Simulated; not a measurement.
**L1₂ (Cu3Au-type) Pt3Co**

All values below come from HSE06-D3(BJ) (PAW).

Numerical settings: plane-wave cutoff 460 eV, 8×8×8 k mesh, Fermi–Dirac smearing 0.05 eV, spin-polarised with parallel moments, scalar-relativistic PAW data made under PBE.

Cell: relaxed at this level.

```
Item                                                     Value
-----------------------------------------------  -------------
equilibrium volume per atom                      14.02 Å³/atom
bulk modulus                                           267 GPa
lattice constant a                                     3.828 Å
magnetic moment (largest site, within a sphere)        2.46 μB
pressure derivative B′ of the bulk modulus                 5.3
```

Moments are spin moments.

Spin–orbit coupling is not included.

Computed values are for the static lattice.

Computing time: about 60 core-minutes (a rough figure).
